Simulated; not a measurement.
The parent structure is MgO in the rock salt structure (space group Fm-3m, No. 225; a = 4.254 Å). Axes: x, y, z lie along the cube axes.

Calculations: PBE, spin-orbit coupling left out.

Before the change:

```
Quantity                            Result
---------------------  -------------------
Band gap                           4.46 eV
Valence-band top at Γ  0.00, 0.00, 0.00 eV
```

One thing is altered: the cell is compressed by 1.50 % along z with no lateral relaxation; the atoms relax in the strained cell.

Problem. Estimate the effect on the band gap.

Solution. The band gap grows by 0.13 eV to 4.59 eV.

Problem. What happens to the stress?

Solution. The stress (xx, yy, zz, yz, xz, xy; compression positive) is (1.40, 1.40, 4.41, 0.00, 0.00, 0.00) GPa.

Problem. What does the calculation give for the valence-band top at Γ after the change?

Solution. The valence-band top at Γ (three highest levels, from the VBM) becomes 0.00, 0.00, -0.03 eV (base: 0.00, 0.00, 0.00 eV).

Stability against distortions was not tested.
